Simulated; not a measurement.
## YN under a change: uniaxial strain ε_zz = +2.00 %

The parent structure is YN in the rock salt structure (space group Fm-3m, No. 225; a = 4.896 Å). Axes: x, y, z lie along the cube axes.

One thing is altered: the cell is stretched by 2.00 % along z with no lateral relaxation; the atoms relax in the strained cell.

Computed with r2SCAN, no spin-orbit coupling. Settings: 12×12×12 k-points, 0.05 eV Fermi–Dirac smearing.

| quantity | base | changed | shift |
|---|---|---|---|
| volume per atom | 14.67 Å³ | 14.96 Å³ | +0.29 Å³ |
| space group | Fm-3m (No. 225) | I4/mmm (No. 139) | – |
| shortest interatomic distance | 2.448 Å | 2.448 Å | 0.000 Å |
| energy relative to the base (free energy F) | 0 meV/atom | +5.7 meV/atom | +5.7 meV/atom |
| pressure (mean of the normal stresses, compression positive) | 0.00 GPa | -3.09 GPa | -3.09 GPa |
| band gap | 0.58 eV | 0.57 eV | -0.01 eV |
| gap character | – | indirect, Γ → X | – |
| electron mass | 1.3 mₑ along k, 0.15 mₑ across (at X) | 1.3 mₑ along k, 0.15 mₑ across (at X) | – |
| valence-band top at Γ (three highest levels, from the VBM) | 0.00, 0.00, 0.00 eV | 0.00, 0.00, -0.08 eV | – |
| valley order (the lowest conduction-band minima on the path, energy above the VBM, named in the base's zone) | X along ⟨100⟩ 0.58 eV | X along [100] 0.57 eV; X along [001] 0.63 eV | – |
| stress (xx, yy, zz, yz, xz, xy; compression positive) | – | (-1.66, -1.66, -5.93, 0.00, 0.00, 0.00) GPa | – |

Cost of the whole job for the changed cell (relaxation, final SCF and bands): around 30 core-seconds (rough).

Masses are band curvatures over ±0.01 Å⁻¹ around the edge. Along k means along the line from Γ to the band edge. Stability against distortions was not tested. k-point labels follow each cell's own Brillouin zone.
